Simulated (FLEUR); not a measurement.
**A short convergence ladder for Re (P-3m1, 2 atoms in the cell)**

```
CELL_PARAMETERS angstrom
      1.37310    -2.37828     0.00000
      1.37310     2.37828     0.00000
      0.00000     0.00000     4.43770
ATOMIC_POSITIONS crystal
  Re 0.33333 0.66667 0.26127
  Re 0.66667 0.33333 0.75000
```

Base method: PBE, all-electron FLAPW (FLEUR), scalar-relativistic valence run with FLEUR.

Base settings: Kmax = 4.2 1/bohr; GmaxXC = 16.8 1/bohr; xcFunctional = pbe; jspins = 1; l_soc = F; mode = hist; fermiSmearingEnergy = 0.00367493 Htr; mesh (inpgen div1-3) = 5 5 3; inpgen gamma flag = false; Gmax = 16.8 1/bohr.

**The density cutoff**

Moved along: GmaxXC.

The mesh stays at the base's, so the ladder's end is converged at best in this setting alone.

Only quantities that move along the ladder and can be compared are tabulated.

| Gmax | free energy less the last step's (meV/atom) |
|---|---|
| 8.4 1/bohr | 0.78 |
| 9.4 1/bohr | -0.12 |
| 10.3 1/bohr | 0.07 |
| 11.9 1/bohr | -0.01 |
| 13.3 1/bohr | 0.00 |
| 14.5 1/bohr | 0.00 |
| 16.8 1/bohr | 0.00 |

Coarsest Gmax that holds the free energy within 0.5 meV/atom of the last step, with all finer ones: 9.4 1/bohr; the step before is off by 0.78 meV/atom.

On the base run: the starting cell has typed, rounded lattice constants, without a prior relaxation at this level. Its lattice was rescaled by up to half a per cent. One atom was moved a little off its site on purpose. Spin polarisation is off. Values depend on the basis (sphere radii, cutoffs, local orbitals), which need not be converged.
